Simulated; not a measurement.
An input for (SrTiO3)3/(LaAlO3)3 cubic perovskite (001) superlattice on LaAlO3 (LaAlO3 held in this type, which need not be the stable form; untilted, as the cell's symmetry holds it, where a distortion can lie lower):

Input:
```yaml
crystal:
  lattice:
    - [3.812348038, 0.0, 0.0]
    - [0.0, 3.812348038, 0.0]
    - [0.0, 0.0, 23.537496825]
  atoms:
    - { symbol: Sr, position: [0.0, 0.0, 0.0] }
    - { symbol: O, position: [0.5, 0.5, 0.0] }
    - { symbol: Ti, position: [0.5, 0.5, 0.0856821] }
    - { symbol: O, position: [0.5, 0.0, 0.0856821] }
    - { symbol: O, position: [0.0, 0.5, 0.0856821] }
    - { symbol: Sr, position: [0.0, 0.0, 0.1713642] }
    - { symbol: O, position: [0.5, 0.5, 0.1713642] }
    - { symbol: Ti, position: [0.5, 0.5, 0.2570463] }
    - { symbol: O, position: [0.5, 0.0, 0.2570463] }
    - { symbol: O, position: [0.0, 0.5, 0.2570463] }
    - { symbol: Sr, position: [0.0, 0.0, 0.3427284] }
    - { symbol: O, position: [0.5, 0.5, 0.3427284] }
    - { symbol: Ti, position: [0.5, 0.5, 0.4284105] }
    - { symbol: O, position: [0.5, 0.0, 0.4284105] }
    - { symbol: O, position: [0.0, 0.5, 0.4284105] }
    - { symbol: La, position: [0.0, 0.0, 0.5117438] }
    - { symbol: O, position: [0.5, 0.5, 0.5117438] }
    - { symbol: Al, position: [0.5, 0.5, 0.5927284] }
    - { symbol: O, position: [0.5, 0.0, 0.5927284] }
    - { symbol: O, position: [0.0, 0.5, 0.5927284] }
    - { symbol: La, position: [0.0, 0.0, 0.673713] }
    - { symbol: O, position: [0.5, 0.5, 0.673713] }
    - { symbol: Al, position: [0.5, 0.5, 0.7546975] }
    - { symbol: O, position: [0.5, 0.0, 0.7546975] }
    - { symbol: O, position: [0.0, 0.5, 0.7546975] }
    - { symbol: La, position: [0.0, 0.0, 0.8356821] }
    - { symbol: O, position: [0.5, 0.5, 0.8356821] }
    - { symbol: Al, position: [0.5, 0.5, 0.9166667] }
    - { symbol: O, position: [0.5, 0.0, 0.9166667] }
    - { symbol: O, position: [0.0, 0.5, 0.9166667] }
basis:
  ecutwfc: 420
  ecutrho_ratio: 4
  xc_grid: 2
kpoints:
  mp_grid: { grid: [10, 10, 2] }
hamiltonian:
  xc: pbe
  dispersion: none
  pseudopotentials: { kind: paw }
scf:
  n_extra_bands: 32
  occupations: { method: fermi_dirac, width: 0.05 }
output:
  forces: true
  stress: true
  eigenstates:
    kpoints:
      - [0, 0, 0]
      - [0, 0, 0.5]
      - [0.5, 0.5, 0]
      - [0.5, 0, 0]
      - [0, 0.5, 0]
    e_range: [-4.0, 6.0]
    localisation: true
relax:
  f_tol: 0.02
  max_steps: 60
  cell: { fix: [a, b, angles], stress_tol: 0.08 }
```

All values below come from PBE (plane waves to 420 eV, PAW). Spin–orbit coupling is left out; the runs are not spin-polarised. Its k-point mesh 10×10×2, Fermi–Dirac width 0.05 eV.

**Question.** What does the end of the output print (band table and long remarks left out, numbers rounded to eight decimals)?

**Answer.** 
```
SCF converged after 6 iterations
Free energy (F): -48759.545054 eV
Harris-Foulkes:  -48759.545054 eV  (|F-HF|=4.37e-11)
Internal energy: -48759.545054 eV  (E = F + TS)
E sigma→0 (E₀):  -48759.545054 eV
Fermi energy:    11.664454 eV
--- Per-component energies (eV) ---
  E_band       = -408.914125
  E_kinetic    = 5404.305070
  E_local      = -12070.766207  (includes V_loc(G=0)·N_el)
  E_nonlocal   = 1792.158448
  E_hartree    = 4527.140011
  E_xc         = -2706.895257
  E_vxc        = -3115.737162  (∫ρ·V_xc dr)
  E_paw        = -31720.398301  (= ΣΔE_a)
  E_vpaw       = -1473.199498  (= ΣTr[D̂ρ^β])
  E_aug_tail   = 0.044902  (compensation charges beyond the density's cutoff)
  E_ewald      = -13985.133721
  E_smearing   = 0.000000  (= −TS)
  E_closure    = 0.000000  (closes the sum)
  Σ components = -48759.545054   (vs F -48759.545054, Δ=0.00e0)
--- Forces (eV/Å), atoms counted from 1 ---
  atom   1  Sr    0.00000000     0.00000000    -0.00359400
  atom   2  O      0.00000000     0.00000000     0.00332356
  atom   3  Ti    0.00000000     0.00000000    -0.00967963
  atom   4  O     0.00000000     0.00000000     0.00239470
  atom   5  O      0.00000000     0.00000000     0.00239470
  atom   6  Sr     0.00000000     0.00000000     0.00254261
  atom   7  O     0.00000000     0.00000000    -0.00029653
  atom   8  Ti    0.00000000     0.00000000    -0.00696900
  atom   9  O     0.00000000     0.00000000     0.00255514
  atom  10  O      0.00000000     0.00000000     0.00255514
  atom  11  Sr     0.00000000     0.00000000     0.00642136
  atom  12  O     0.00000000     0.00000000    -0.00624210
  atom  13  Ti    0.00000000     0.00000000    -0.00217842
  atom  14  O     0.00000000     0.00000000     0.00197436
  atom  15  O      0.00000000     0.00000000     0.00197436
  atom  16  La    0.00000000     0.00000000    -0.00506915
  atom  17  O     0.00000000     0.00000000    -0.00035494
  atom  18  Al     0.00000000     0.00000000     0.00428958
  atom  19  O      0.00000000     0.00000000     0.00181631
  atom  20  O     0.00000000     0.00000000     0.00181631
  atom  21  La    0.00000000     0.00000000    -0.00308718
  atom  22  O     0.00000000     0.00000000    -0.00251669
  atom  23  Al     0.00000000     0.00000000     0.00306119
  atom  24  O      0.00000000     0.00000000     0.00163674
  atom  25  O     0.00000000     0.00000000     0.00163674
  atom  26  La    0.00000000     0.00000000    -0.00700489
  atom  27  O      0.00000000     0.00000000     0.00211162
  atom  28  Al    0.00000000     0.00000000    -0.00325726
  atom  29  O     0.00000000     0.00000000     0.00388559
  atom  30  O      0.00000000     0.00000000     0.00388559
  max |Σ_I F_I| component: 2.58e-5 eV/Å
--- Stress (GPa, compression-positive) ---
        4.973974       0.000000       0.000000
        0.000000       4.973974       0.000000
        0.000000       0.000000       0.061255
  P = ⅓ Tr σ = 3.3364 GPa (33.364 kbar)
--- Relaxed structure (14 steps of the walk, 13 accepted, 2 SCFs on fresh bases) ---
  F+E_penalty+E_count = -48759.54505426 eV   max|allowed force component| = 9.680e-3 eV/Å   (the final SCF, on the basis selected at the relaxed cell)
  cell:  # Å, volume = 346.3502 Å³
    - [3.81234804, 0.0, 0.0]
    - [0.0, 3.81234804, 0.0]
    - [0.0, 0.0, 23.83034889]
  atoms:
    - { symbol: Sr, position: [0.0, 0.0, -0.00901883] }
    - { symbol: O, position: [0.5, 0.5, -0.00051720] }
    - { symbol: Ti, position: [0.5, 0.5, 0.07698142] }
    - { symbol: O, position: [0.5, 0.0, 0.08667449] }
    - { symbol: O, position: [0.0, 0.5, 0.08667449] }
    - { symbol: Sr, position: [0.0, 0.0, 0.16431739] }
    - { symbol: O, position: [0.5, 0.5, 0.17358382] }
    - { symbol: Ti, position: [0.5, 0.5, 0.25094263] }
    - { symbol: O, position: [0.5, 0.0, 0.26031595] }
    - { symbol: O, position: [0.0, 0.5, 0.26031595] }
    - { symbol: Sr, position: [0.0, 0.0, 0.33741459] }
    - { symbol: O, position: [0.5, 0.5, 0.34774334] }
    - { symbol: Ti, position: [0.5, 0.5, 0.42604976] }
    - { symbol: O, position: [0.5, 0.0, 0.43472841] }
    - { symbol: O, position: [0.0, 0.5, 0.43472841] }
    - { symbol: La, position: [0.0, 0.0, 0.51582260] }
    - { symbol: O, position: [0.5, 0.5, 0.51503541] }
    - { symbol: Al, position: [0.5, 0.5, 0.59526002] }
    - { symbol: O, position: [0.5, 0.0, 0.59455144] }
    - { symbol: O, position: [0.0, 0.5, 0.59455144] }
    - { symbol: La, position: [0.0, 0.0, 0.67607687] }
    - { symbol: O, position: [0.5, 0.5, 0.67485574] }
    - { symbol: Al, position: [0.5, 0.5, 0.75514140] }
    - { symbol: O, position: [0.5, 0.0, 0.75456942] }
    - { symbol: O, position: [0.0, 0.5, 0.75456942] }
    - { symbol: La, position: [0.0, 0.0, 0.83627585] }
    - { symbol: O, position: [0.5, 0.5, 0.83479713] }
    - { symbol: Al, position: [0.5, 0.5, 0.91432482] }
    - { symbol: O, position: [0.5, 0.0, 0.91469566] }
    - { symbol: O, position: [0.0, 0.5, 0.91469566] }
```

Cost: around 40 core-minutes (rough).
